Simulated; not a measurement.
# NiPbF$_{6}$ (space group R-3, No. 148; ferromagnetic)

```
CELL_PARAMETERS angstrom
      2.55423     1.47468     4.73298
     -2.55423     1.47468     4.73298
      0.00000    -2.94937     4.73298
ATOMIC_POSITIONS crystal
  Ni 0.00000 0.00000 0.00000
  Pb 0.50000 0.50000 0.50000
  F  0.24010 0.90527 0.61055
  F  0.75990 0.09473 0.38945
  F  0.90527 0.61055 0.24010
  F  0.09473 0.38945 0.75990
  F  0.61055 0.24010 0.90527
  F  0.38945 0.75990 0.09473
```

All numbers come from DFT with r2SCAN, PAW potentials and a 500 eV plane-wave cutoff, no spin-orbit coupling, earlier PAW set. Γ-centred 8×8×8 mesh, Fermi–Dirac width 0.05 eV.

```json
{
  "volume_per_atom": "13.37 Å³",
  "density": "5.90 g/cm³",
  "band_gap": "1.06 eV, indirect, F → Γ",
  "electron_mass": "0.69 mₑ along c, 0.76 mₑ across",
  "magnetic_state": "ferromagnetic",
  "total_energy": "-2828.330 eV/atom (σ→0; compares only within this code and set-up)"
}
```

With Pb present, leaving out spin-orbit coupling can change the band edges. Effective masses come from finite differences of ±0.01 Å⁻¹. No phonon test of stability was made. No Hubbard U is applied and the magnetic state is the run's own (NiPbF6 ferromagnetic); other magnetic orders, which need larger cells, were not tried and can change the gap. A gap here joins edges of opposite spin (a spin-flip gap).
